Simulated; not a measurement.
Take AgBr in the rock salt structure (space group Fm-3m, No. 225; a = 5.8409 Å) as the base. Axes: x, y, z lie along the cube axes.

(Cell as relaxed with PBE.)

Levels (PAW): PBE (420 eV, no spin-orbit coupling); r2SCAN (500 eV, scalar-relativistic without spin-orbit coupling).

Each level relaxes its own structure.

```
base                      PBE    r2SCAN
-------------------  --------  --------
volume per atom      24.91 Å³  24.20 Å³
lattice parameter a   5.841 Å   5.785 Å
band gap              0.69 eV   1.29 eV
```

Perturbation: the symmetric strain tensor [0.0165 0.0050 0.0075; 0.0050 -0.0024 -0.0117; 0.0075 -0.0117 0.0185], atoms relaxed at fixed cell.

```csv
quantity,PBE,r2SCAN
"valley order (the lowest conduction-band minima on the path, energy above the VBM, named in the base's zone)",Γ 0.64 eV; X along [010] 1.70 eV; X along [100] 1.71 eV; X along [001] 1.72 eV,___
energy relative to the base (free energy F),+3.8 meV/atom,___
```

Task: Given the PBE results, estimate those of r2SCAN.

Result: 
- valley order (the lowest conduction-band minima on the path, energy above the VBM, named in the base's zone), r2SCAN: Γ 1.23 eV; X along [010] 2.22 eV; X along [100] 2.24 eV; X along [001] 2.25 eV
- energy relative to the base (free energy F), r2SCAN: +4.4 meV/atom

Both order the valleys alike; PBE's energy relative to the base lies 0.6 meV/atom below r2SCAN's. Neither level is exact; r2SCAN is the comparison here, not a measurement.

No phonon test of stability was made.
